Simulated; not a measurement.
# WS2: energy against strain

WS2 (2H layered, P6_3/mmc, 16.485 Å³/atom at rest, c along z) under a strain ε along c (axis z), the other axes held. PBEsol-D3(BJ) in a plane-wave DFT program (PAW, default set), 420 eV, 12×12×3 Γ-centred mesh, Fermi-Dirac smearing 0.05 eV; ions are relaxed within the symmetry of each cell.

Here s stands for strain and y for E less E0.

| strain (%) | E less E0 (meV/atom) |
|---|---|
| -3.00 | ? |
| -1.20 | 0.80 |
| -0.60 | 0.19 |
| 0.00 | 0.00 |
| 0.60 | 0.18 |
| 1.20 | 0.69 |

Fit y of the 5 rows that show it with a parabola. Least squares gives y = -0.001 - 0.0383·s + 0.5179·s². Residuals (row less fit): 0.009, -0.018, 0.001, 0.018, -0.009; standard error 0.020 (degrees of freedom: 2). Twice the quadratic coefficient over the volume, 2 × 0.5179 meV × 10⁴ × 0.1602 / 16.485 Å³, is the elastic constant C33 = 101 ± 3 GPa.

Q: Predict the withheld y at s = -3.00 from the fit, and compare with the calculation.

A: y = -0.001 - 0.0383 × (-3.0) + 0.5179 × (-3.0)² = 4.775 meV/atom. The calculation gives 5.57 meV/atom, 0.795 meV/atom above the prediction (14.3 % of the range of y in the table). The row lies outside the fitted rows, so this is an extrapolation. From the scatter of the fitted rows alone, a prediction at this place has a standard error of 0.130 meV/atom, so the miss is 6.1 times that.

One order more, fitted to all 11 runs of the series, follows each within 0.01, so the miss is the next term of a smooth law. Rows are the converged runs of the series near zero and its far end; series whose fitted rows scatter by over a few per cent of the range, as at a crossing or softening among them, aren't shown in this form. Most that stay on the fit to the last digits aren't either.
